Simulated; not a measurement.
**NbAs: isotropic strain +0.95 %**

Base system: NbAs (space group I4_1md, No. 109; a = 3.4739 Å, c = 11.7493 Å; relaxed with 0.1 eV smearing).

Now apply this change: an isotropic linear strain of +0.95 %; the atoms relax in the strained cell.

All numbers come from PBE/PAW, no spin-orbit coupling. k-mesh 23×23×23 (Γ-centred); smearing 0.1 eV (Fermi–Dirac).

```json
[
 {"quantity": "volume per atom", "base": "17.72 Å³", "changed": "18.23 Å³", "shift": "+0.51 Å³"},
 {"quantity": "space group", "base": "I4_1md (No. 109)", "changed": "I4_1md (No. 109)", "shift": "–"},
 {"quantity": "shortest interatomic distance", "base": "2.631 Å", "changed": "2.655 Å", "shift": "+0.024 Å"},
 {"quantity": "energy relative to the base (free energy F)", "base": "0 meV/atom", "changed": "+7.1 meV/atom", "shift": "+7.1 meV/atom"},
 {"quantity": "band gap", "base": "zero", "changed": "zero", "shift": "–"}
]
```

Final structure:

```yaml
crystal:
  lattice:
    - [-1.75343, 1.75343, 5.93046]
    - [1.75343, -1.75343, 5.93046]
    - [1.75343, 1.75343, -5.93046]
  atoms:
    - { symbol: Nb, position: [0.99895, 0.99895, 0.00000] }
    - { symbol: Nb, position: [0.74895, 0.24895, 0.50000] }
    - { symbol: As, position: [0.41705, 0.41705, 0.00000] }
    - { symbol: As, position: [0.16705, 0.66705, 0.50000] }
```

Stability against distortions was not tested. All final runs are without spin polarisation. NbAs is a semimetal, so the zero gap is a property of the material.
